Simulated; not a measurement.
A structure of MoS2 on SnS2 (SnS2 octahedral (1T); MoS2 trigonal-prismatic (1H); layers strained to one cell) off equilibrium:

```
CELL_PARAMETERS angstrom
      6.34673     0.00000     0.00000
     -3.17337     5.49643     0.00000
      0.00000     0.00000    27.28000
ATOMIC_POSITIONS crystal
  S  0.33333 0.00000 0.32991
  S  0.66667 0.66667 0.32991
  S  0.00000 0.33333 0.32991
  Sn 0.00000 0.00000 0.38416
  Sn 0.33333 0.66667 0.38416
  Sn 0.66667 0.33333 0.38416
  S  0.33333 0.33333 0.43842
  S  0.66667 0.00000 0.43842
  S  0.00000 0.66667 0.43842
  S  0.00000 0.00000 0.55572
  S  0.00000 0.50000 0.55572
  S  0.50000 0.00000 0.55572
  S  0.50000 0.50000 0.55572
  Mo 0.16667 0.83333 0.61290
  Mo 0.16667 0.33333 0.61290
  Mo 0.66667 0.83333 0.61290
  Mo 0.66667 0.33333 0.61290
  S  0.00000 0.00000 0.67009
  S  0.00000 0.50000 0.67009
  S  0.50000 0.00000 0.67009
  S  0.50000 0.50000 0.67009
```

The numbers are results of PBE+D3(BJ) (plane waves to 420 eV, PAW), not measurements. Scalar-relativistic, without spin–orbit coupling; the runs are not spin-polarised. Its k-point mesh 6×6×1, Fermi–Dirac width 0.01 eV. A dipole correction is on.

**Question.** What forces act on the atoms (eV/Å, in the order given)?

**Answer.** 
| atom | Fx | Fy | Fz |
|---|---|---|---|
| S1 | 0.018 | 0.001 | -0.039 |
| S2 | -0.008 | -0.017 | -0.039 |
| S3 | -0.010 | 0.015 | -0.039 |
| Sn4 | 0.000 | 0.000 | 0.028 |
| Sn5 | 0.000 | 0.000 | 0.000 |
| Sn6 | 0.000 | 0.000 | -0.001 |
| S7 | -0.034 | -0.058 | 0.018 |
| S8 | 0.067 | 0.000 | 0.018 |
| S9 | -0.033 | 0.058 | 0.018 |
| S10 | 0.000 | 0.000 | -0.067 |
| S11 | 0.045 | -0.057 | 0.058 |
| S12 | -0.072 | -0.010 | 0.058 |
| S13 | 0.027 | 0.067 | 0.058 |
| Mo14 | -0.003 | -0.013 | -0.032 |
| Mo15 | 0.013 | 0.004 | -0.032 |
| Mo16 | -0.010 | 0.009 | -0.032 |
| Mo17 | 0.000 | 0.000 | -0.036 |
| S18 | 0.000 | 0.000 | 0.013 |
| S19 | -0.001 | -0.003 | 0.015 |
| S20 | -0.002 | 0.002 | 0.015 |
| S21 | 0.003 | 0.001 | 0.015 |
